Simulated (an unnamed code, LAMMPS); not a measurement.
Si (P6₃/mmc, No. 194, 4 atoms in the cell; start mp-165; another form than the element's usual one): c axis length by level of theory

No measured value is used here.

```json
[
 {"level (code)": "SNAP Si_Zuo_JPCA2020.quadratic.snap (LAMMPS)", "value (Å)": "6.280"},
 {"level (code)": "LDA (unnamed code)", "value (Å)": "6.290"},
 {"level (code)": "PBE (unnamed code)", "value (Å)": "6.365"},
 {"level (code)": "PBE-D3(BJ) (unnamed code)", "value (Å)": "6.313"},
 {"level (code)": "r²SCAN (unnamed code)", "value (Å)": "6.342"},
 {"level (code)": "r²SCAN+rVV10 (unnamed code)", "value (Å)": "6.334"}
]
```

SNAP Si_Zuo_JPCA2020.quadratic.snap, PBE, PBE-D3(BJ): the relaxation could not lower the start's symmetry, so the cell can be a saddle point above a distorted one. Cutoffs differ between the levels. The unnamed code's density-functional and Hartree–Fock values are scalar-relativistic unless marked +SOC, with PAW data made under PBE.

Machine-learned potentials (SNAP Si_Zuo_JPCA2020.quadratic.snap) are trained on DFT data: a solid inside that data is no test of them.

A start named mp-… is a Materials Project structure, which need not be a measured phase.

The unnamed code is a program for electronic structure.
